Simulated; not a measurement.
Cl on the 1x1 (100) surface of rock-salt MgO (cut with top plane Mg + O), one in a 2x2 cell, energies for each (36.2 Å²). Energies are against ½ Cl2(g), without zero-point or thermal terms; each row is named by its start.

Host crystal: rock-salt MgO, with a band gap (PBE, scalar-relativistic without spin-orbit coupling).

All values below come from PBE (plane waves to 420 eV, PAW).

### Question
Which of these three starts ends lowest in energy? The site on top of O is not compared here.
A) bridge Mg-O (span 2.1 Å)
B) hollow Mg-Mg-O-O
C) top Mg

### Answer
A, bridge Mg-O (span 2.1 Å). Adsorption energies: bridge Mg-O (span 2.1 Å) 0.16 eV; hollow Mg-Mg-O-O 0.39 eV; top Mg 0.49 eV. Symmetry held Cl in place sideways at the hollow and over Mg, so these two need not be minima; from the bridge it was free to slide along the Mg-O line and moved 0.37 Å. All three are positive, so Cl at these sites is less stable than in Cl2 gas.
